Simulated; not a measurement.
The slab is Si(100) 2x1 dimer surface, one row of 4 dimers, 5 layers, bottom layer H-capped and fixed, every top atom capped by H; cell 7.7 x 15.3 Å; two neighbouring H replaced by OH; about 5 Å thick over the host's atoms, 24 atoms held; the lower dihydride is canted and the layers over it are shifted sideways by a few tenths of an Å, alike in all states. Calculation: PBE-D3(BJ) (plane waves to 420 eV, PAW). Sampling: 2x1x1 k points. The slab states were run without spin polarisation. A thicker slab, a larger cell or a denser mesh can move such energies by a tenth of an eV or more. No zero-point or entropy terms are included. Each state was relaxed from one prepared geometry.

One TMA a cell is brought to Si(100)-2x1:H with two OH. Relaxed result near the molecule:

| atom | x (Å) | y (Å) | z (Å) |
|---|---|---|---|
| Si(5) | 8.708 | 6.369 | 6.381 |
| H(30) | 8.805 | 4.450 | 9.013 |
| H(31) | 4.605 | 4.441 | 9.013 |
| Si(36) | 8.702 | 10.248 | 6.401 |
| H(60) | 8.804 | 12.155 | 9.021 |
| H(61) | 4.595 | 12.166 | 9.018 |
| O(62) | 4.278 | 8.281 | 9.223 |
| H(63) | 3.379 | 8.242 | 9.642 |
| O(64) | 9.245 | 8.252 | 9.223 |
| H(65) | 8.384 | 8.025 | 9.632 |
| Al(a0) | 5.788 | 8.365 | 10.475 |
| C(a1) | 4.808 | 8.345 | 12.189 |
| H(a2) | 4.114 | 9.195 | 12.289 |
| H(a3) | 4.221 | 7.424 | 12.335 |
| H(a4) | 5.499 | 8.410 | 13.044 |
| C(a5) | 6.725 | 6.656 | 9.998 |
| H(a6) | 6.011 | 5.857 | 10.258 |
| H(a7) | 6.951 | 6.512 | 8.927 |
| H(a8) | 7.641 | 6.408 | 10.557 |
| C(a9) | 6.683 | 10.053 | 9.926 |
| H(a10) | 6.871 | 10.116 | 8.840 |
| H(a11) | 6.057 | 10.920 | 10.185 |
| H(a12) | 7.656 | 10.211 | 10.416 |

### Question
What is the adsorption energy against the free TMA and the slab before, and how much of it is dispersion?

### Answer
-1.26 eV (negative: bound); the D3 term gives -0.64 eV of it. Bonds to the surface: O(62)-Al(a0) 1.96 Å.

Here TMA is trimethylaluminium monomer, Al(CH3)3.
